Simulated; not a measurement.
ZrO2 (Pca2₁, No. 29) was calculated with PBEsol (plane waves, PAW).

Numerical settings: plane-wave cutoff 500 eV, 8×8×8 k mesh, gaussian smearing 0.02 eV, scalar-relativistic PAW data made under PBE.

Cell (relaxed at this level):

```cif
data_O8Zr4
_chemical_formula_sum 'Zr4 O8'
_space_group_name_H-M_alt 'Pca21'
_space_group_IT_number 29
_space_group_name_Hall 'P 2c -2ac'
_cell_length_a 5.25653
_cell_length_b 5.05002
_cell_length_c 5.07042
_cell_angle_alpha 90.000
_cell_angle_beta 90.000
_cell_angle_gamma 90.000
loop_
_atom_site_label
_atom_site_type_symbol
_atom_site_symmetry_multiplicity
_atom_site_Wyckoff_symbol
_atom_site_fract_x
_atom_site_fract_y
_atom_site_fract_z
_atom_site_occupancy
Zr1 Zr 4 a 0.46871 0.73275 0.24731 1
O1 O 4 a 0.23205 0.46183 0.49995 1
O2 O 4 a 0.63261 0.07009 0.10875 1
```

### Question
What does this level give for the band gap?

### Answer

- band gap = 3.86 eV (on the SCF k mesh)

Spin–orbit coupling is not included.

Static lattice: no zero-point or thermal effects.

It cost around 19 core-minutes (rough) of CPU time.

The program is a code for electronic structure.
